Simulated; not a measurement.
MgTe in the zinc blende type, held in plane at the (001) lattices named and relaxed along the normal at PBE; tensile side. Left out are strains over 5 %, unequal in-plane strains and gaps under 0.1 eV.

Methods: PBE (plane waves to 420 eV, PAW); HSE06 with spin-orbit coupling (plane waves to 420 eV, PAW). Geometries and values that name no level are of the first. Values not marked SOC have no spin–orbit coupling. HSE06 ran on meshes of its own (4×4×3); its edges and gaps are taken over the mesh and over extra points off it, mostly where PBE has its edges.

```csv
in-plane lattice of,in-plane strain (%),HSE06+SOC gap (eV)
CdTe,1.660,2.79
InSb,2.020,2.77
CdTe +1 %,2.680,2.73
MgTe +3 %,3.000,withheld
CdTe +2 %,3.700,2.67
```

### Question
Fit y = a + b x to the rows shown by least squares, with x the second column and y the third, and predict the withheld row.

### Answer
The fit gives a = 2.889 and b = -0.0591, with a root-mean-square miss below 0.001 on the rows shown. At x = 3.000 it predicts 2.71; the run gives 2.71, a miss of 0.00.
